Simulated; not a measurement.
Start from SiC in the wurtzite structure (space group P6_3mc, No. 186; a = 3.092 Å, c = 5.074 Å). Axes: x lies along a and z along c of the hexagonal cell.

Calculations: PBE, no spin-orbit coupling.

One change was made to it. Results:

| quantity | base | after |
|---|---|---|
| pressure (mean of the normal stresses) | 0.00 GPa | -1.80 GPa |
| smallest direct gap | 3.94 eV | 3.88 eV |
| shortest interatomic distance | 1.893 Å | 1.900 Å |

Question: Which of these changes matches the shifts?
(A) biaxial strain +2.22 %, plane normal [001]
(B) strain tensor (xx, yy, zz, yz, xz, xy) = (−1.45, −0.32, −0.05, −0.34, −0.42, −0.90) %
(C) biaxial strain +0.47 %, plane normal [001]

Answer: C, biaxial strain +0.47 %, plane normal [001]. For comparison, the pressure in the other runs: biaxial strain +2.22 %, plane normal [001] gives -7.87 GPa; strain tensor (xx, yy, zz, yz, xz, xy) = (−1.45, −0.32, −0.05, −0.34, −0.42, −0.90) % gives 4.10 GPa.

Gaps are read on the SCF mesh and a high-symmetry path. Stability against distortions to lower symmetry was not tested.
